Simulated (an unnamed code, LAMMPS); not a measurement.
# Ge well of 16 atomic layers along [001] in random Si0.2Ge0.8, interfaces graded over 4 layers

Cell 17.11 × 17.11 × 57.49 Å, Si78Ge642, 720 atoms. Prepared with Tersoff's 1989 multicomponent potential (SiCGe.tersoff) (LAMMPS): minimisation of the atomic positions in this fixed cell, which is stretched for that potential (pressure −3.2 GPa). 

That structure was relaxed on in the same fixed cell with PBE, support functions at accuracy medium on the grid of 370 eV in the unnamed code. Basis: localised support functions (accuracy medium) on a full density matrix. k-points: zone centre alone; occupations: Fermi-Dirac, 0.010 eV; spin polarisation not allowed. Spin-orbit coupling is left out.

Question: What does DFT change in the classical structure?

Answer: The energy falls by 0.3 meV an atom over 3 steps; atoms move by 0.024 Å root mean square, 0.05 Å at most.
```tsv
quantity	classical minimum	after DFT steps
4-fold atoms (%)	100.0	100.0
spread of bond angles (°)	0.7	0.9
```
